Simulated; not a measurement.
Take ZnS in the wurtzite structure (space group P6_3mc, No. 186; a = 3.8453 Å, c = 6.3052 Å) as the base. Axes: x lies along a and z along c of the hexagonal cell.

Level of theory: DFT with PBE, PAW potentials and a 420 eV plane-wave cutoff, no SOC.

Strains are applied to the cell and any free atomic positions relax.

One change was made to it. Results:

```tsv
quantity	base	after
electron mass	0.16 mₑ along c, 0.18 mₑ across (at Γ)	0.16 mₑ along z, 0.18 mₑ across (at Γ)
valence-band top at Γ (three highest levels, from the VBM)	0.00, 0.00, -0.07 eV	0.00, -0.02, -0.11 eV
energy relative to the base (free energy F)	0 meV/atom	+0.7 meV/atom
band gap	2.08 eV	2.06 eV
```

Which change produced these results?
A) tensor shear ε_xz = +1.00 %
B) tensor shear ε_xz = +2.00 %
C) tensor shear ε_xz = +1.67 %

A, tensor shear ε_xz = +1.00 %. For comparison, the valence-band top at Γ in the other runs: tensor shear ε_xz = +1.67 % gives 0.00, -0.04, -0.15 eV; tensor shear ε_xz = +2.00 % gives 0.00, -0.05, -0.17 eV.

Effective masses come from finite differences of ±0.01 Å⁻¹. Whether these cells are dynamically stable was not tested.
